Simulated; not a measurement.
Here is the system:

End structure of a constructed model of the (111) surface of fcc Ag, p(2x2) layer of Se, one a cell, on the site that continues the host's stacking (bottom of the slab: a bare face, its two planes held):

```xyz
25
Lattice="5.8668 0.0000 0.0000 -2.9334 5.0808 0.0000 0.0000 0.0000 30.5000" Properties=species:S:1:pos:R:3 pbc="T T T"
Ag    -1.4667     4.2340     8.1663
Ag     0.0000     1.6936     8.1663
Ag     1.4667     4.2340     8.1663
Ag     2.9334     1.6936     8.1663
Ag     0.0000     3.3872    10.5614
Ag     1.4667     0.8468    10.5614
Ag     2.9334     3.3872    10.5614
Ag     4.4001     0.8468    10.5614
Ag     1.4667     2.5404    12.9439
Ag     2.9295    -0.0023    12.9367
Ag    -1.4667     2.5449    12.9367
Ag     0.0039    -0.0023    12.9367
Ag     2.9391     1.6903    15.3189
Ag     1.4667     4.2406    15.3189
Ag    -0.0057     1.6903    15.3189
Ag    -1.4667     4.2340    15.3356
Ag     4.4001     0.8468    17.7575
Ag     2.9323     3.3865    17.7025
Ag     1.4667     0.8481    17.7025
Ag     0.0011     3.3865    17.7025
Ag    -0.0469     0.0271    20.1151
Ag    -1.4667     2.4862    20.1151
Ag     2.9803     0.0271    20.1151
Ag     1.4667     2.5404    20.0572
Se    -1.4667     4.2340    21.9806
```

Slab: 25 atoms, 14.2 Å thick at the start with caps and adatoms; k 8x8x1, smearing 0.1 eV, dipole-corrected; 8 atoms held, the rest relaxed; held to the start's symmetry, so lower structures may exist; no spin, no spin-orbit, no U. It is one candidate, not shown to be the stable structure of the face.

**Question.** Estimate the work function of the top face that PBE run with an electronic-structure code returns for this input.

**Answer.** 5.31 eV
